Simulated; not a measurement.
**SiH3 on the 1x1 (10-10) surface of wurtzite GaN (cut with top plane Ga + N), one in a 2x1 cell, started at the site 'hollow Ga'**

Host crystal: wurtzite GaN, with a band gap (PBE, scalar-relativistic without spin-orbit coupling).

Level of theory: PBE (plane waves to 420 eV, PAW).

Set-up: 36 atoms, 9.3 Å thick at the start under the adsorbate (thin: gaps and levels are the slab's own); mesh 3x4x1; 0.01 eV smearing; dipole correction on; 16 atoms held, the rest relaxed; no symmetry held; spin-polarised, ending with about 0.5 μB a cell; orders that need a larger cell were not tried, no spin-orbit, no U, no dispersion correction. At the end it is bonded to N. In PBE it is, or lies within 0.03 eV of, the lowest of the starts that converged.

| Quantity | Value |
|---|---|
| adsorption energy against SiH4(g) − ½ H2(g) | -0.59 eV |
| change of the step from the bottom to the top vacuum level, against the clean slab | -0.056 eV |
| energy released by relaxation | 3.14 eV |
| height of the binding atom over the mean of the host atoms within 0.3 Å of the top one | 1.761 Å |
| magnetic moment of the cell | 0.50 μB |
| nearest host atoms of the binding atom | N at 1.78 Å, Ga at 3.02 Å, Ga at 3.15 Å |
| largest move of a host atom | 0.43 Å |
| note | in the relaxation the adsorbate left its starting site by 1.2 Å |
| cost | very roughly 30 core-minutes |

A negative adsorption energy means that the adsorbate is more stable on the surface than in its reference.
